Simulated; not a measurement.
## NH3 on the 1x1 (111) surface of fcc Al, one in a 2x2 cell, started at the site 'bridge Al-Al (span 2.9 Å)'

These are PBE (plane waves to 420 eV, PAW) values and carry that method's errors.

Slab: 20 atoms, 7.0 Å thick at the start under the adsorbate (thin: gaps and levels are the slab's own); k 6x6x1, smearing 0.1 eV, dipole-corrected; 8 atoms held, the rest relaxed; no symmetry held; no spin, no spin-orbit, no U, no dispersion correction. At the end it is bonded to Al. In PBE it is, or lies within 0.03 eV of, the lowest of the starts that converged.

```yaml
adsorption energy against NH3(g): -10.4 kcal/mol
work_function_of_the_top_face: 2.11 eV
change_of_the_work_function: -1.92 eV
change_of_the_step_from_the_bottom_to_the_top_vacuum_level_against_the_clean_slab: -1.94 eV
energy_released_by_relaxation: 1.19 eV
height of the binding atom over the mean of the host atoms within 0.3 Å of the top one: 2.288 Å
nearest_host_atoms_of_the_binding_atom: Al at 2.13 Å, Al at 3.69 Å, Al at 3.69 Å
largest_move_of_a_host_atom: 0.20 Å
note: in the relaxation the adsorbate left its starting site by 1.4 Å
cost: about 13 core-minutes (a rough figure)
```

A negative adsorption energy means that the adsorbate is more stable on the surface than in its reference.
